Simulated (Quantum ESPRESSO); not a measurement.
## Several settings converged on FeSb (P3m1, 4 atoms in the cell)

```
FeSb
1.0
    3.99474     0.00000     0.00000
   -1.99737     3.45954     0.00000
    0.00000     0.00000     4.99466
Fe Sb
2 2
Cartesian
  0.00000   0.00000   0.05000
  0.00000   0.00000   2.49733
  1.99737   1.15318   1.24867
  0.00000   2.30636   3.74600
```
Moments meant for the start (each program seeds them in its own way; μB, in the order of the atoms Fe Fe Sb Sb): 4.0 4.0 0.0 0.0.

Base method: LDA (PZ), PSlibrary PAW (LDA) pseudopotentials (plane waves; Quantum ESPRESSO).

Base settings: ecutwfc = 55 Ry; ecutrho = 330 Ry; occupations = smearing; smearing = fermi-dirac; degauss = 0.0073499 Ry; nspin = 2; potentials = {Fe: Fe.pz-n-kjpaw_psl.1.0.0.UPF, Sb: Sb.pz-n-kjpaw_psl.1.0.0.UPF}; K_POINTS = automatic 4 4 3 0 0 0; conv_thr = 1e-10 Ry; mixing_beta = 0.3.

The count of work is k-points × plane waves × bands × iterations; it is no time. 

**The plane-wave cutoff**

Moved along: ecutrho.

The second cell is the first with its lattice scaled by 0.98.

The mesh stays at the base's, so the ladder's end is converged at best in this setting alone.

Only quantities that move along the ladder and can be compared are tabulated.

| ecutwfc | free energy less the last step's (meV/atom) | energy of the compressed cell less the first (meV/atom) | pressure (GPa) | largest difference of a force vector from the last step's (eV/Å) | net moment (μB/atom) | count of work / last |
|---|---|---|---|---|---|---|
| 19 Ry | 3169.98 | -140.44 | -133.65 | 0.151 | 0.357 | 0.056 |
| 25 Ry | 387.43 | -36.49 | -32.75 | 0.019 | 0.482 | 0.086 |
| 30 Ry | 58.41 | -27.56 | -11.60 | 0.007 | 0.527 | 0.11 |
| 38 Ry | 27.03 | -26.30 | -8.07 | 0.001 | 0.530 | 0.16 |
| 50 Ry | 6.42 | -27.01 | -8.30 | 0.000 | 0.530 | 0.25 |
| 55 Ry | 3.18 | -26.99 | -8.05 | 0.000 | 0.530 | 0.30 |
| 132 Ry | 0.00 | -27.04 | -7.97 | 0.000 | 0.530 | 1.0 |

Coarsest ecutwfc that holds the free energy within 5 meV/atom: not settled: the last two steps still differ by 3.2 meV/atom, over half the tolerance, so the ladder does not show it.

Coarsest ecutwfc that holds the net moment within 0.01 μB/atom of the last step, with all finer ones: 30 Ry, at 0.11 of the last step's count of work; the step before is off by 0.048 μB/atom.

Coarsest ecutwfc that holds the energy of the compressed cell less the first within 1 meV/atom of the last step, with all finer ones: 30 Ry, at 0.11 of the last step's count of work; the step before is off by 9.4 meV/atom.

At the lowest cutoff the pressure lies 126 GPa under the last step's, the usual sign of Pulay stress in an incomplete plane-wave basis.

**The cutoff for other potential files**

Level: DFT, LDA (PZ), plane waves, GBRV 1.5 ultrasoft (LDA) pseudopotentials.

In this ladder: pseudopotentials = {Fe: fe_lda_v1.5.uspp.F.UPF, Sb: sb_lda_v1.4.uspp.F.UPF}. Moved along: ecutrho.

The second cell is the first with its lattice scaled by 0.98.

The mesh stays at the base's, so the ladder's end is converged at best in this setting alone.

Only quantities that move along the ladder and can be compared are tabulated.

| ecutwfc | free energy less the last step's (meV/atom) | energy of the compressed cell less the first (meV/atom) | pressure (GPa) | largest difference of a force vector from the last step's (eV/Å) | count of work / last |
|---|---|---|---|---|---|
| 22 Ry | 8442.35 | 76.14 | -413.26 | 0.543 | 0.100 |
| 28 Ry | 849.27 | -16.06 | -69.97 | 0.060 | 0.15 |
| 35 Ry | 35.79 | -22.23 | -9.71 | 0.001 | 0.20 |
| 50 Ry | 12.81 | -22.22 | -7.26 | 0.001 | 0.36 |
| 75 Ry | 7.49 | -22.20 | -7.11 | 0.000 | 0.65 |
| 100 Ry | 0.00 | -22.16 | -7.38 | 0.000 | 1.0 |

Coarsest ecutwfc that holds the free energy within 5 meV/atom: not settled: the last two steps still differ by 7.5 meV/atom, over half the tolerance, so the ladder does not show it.

Coarsest ecutwfc that holds the pressure within 1 GPa of the last step, with all finer ones: 50 Ry, at 0.36 of the last step's count of work; the step before is off by 2.3 GPa.

Coarsest ecutwfc that holds the energy of the compressed cell less the first within 0.2 meV/atom of the last step, with all finer ones: 35 Ry, at 0.20 of the last step's count of work; the step before is off by 6.1 meV/atom.

At the lowest cutoff the pressure lies 406 GPa under the last step's, the usual sign of Pulay stress in an incomplete plane-wave basis.

**The relaxed cell against the cutoff**

On FeSb (P6_3/mmc, 4 atoms in the cell): atoms on their sites.

In this ladder: calculation = vc-relax; tprnfor = default; tstress = default. Moved along: ecutrho.

The mesh stays at the base's, so the ladder's end is converged at best in this setting alone.

Only quantities that move along the ladder and can be compared are tabulated.

```tsv
ecutwfc	relaxed volume (Å³/atom)	relaxation steps
28 Ry	15.789	4
38 Ry	16.183	6
55 Ry	16.215	6
110 Ry	16.216	6
```

Coarsest ecutwfc that holds the relaxed volume within 0.016 Å³/atom of the last step, with all finer ones: 55 Ry; the step before is off by 0.033 Å³/atom.

At the lowest cutoff the cell relaxes to a volume 2.6 % smaller than at the highest.

On the base run: the starting cell comes from a database of computed structures (which also holds hypothetical and non-ambient phases and stackings), without a prior relaxation at this level. Its lattice was rescaled by up to half a per cent. One atom was moved a little off its site on purpose. The magnetic order is the one reached from the typed start; others were not searched systematically. Without a gap this mesh is coarse (it stands for a supercell whose shortest vector is 15 Å).
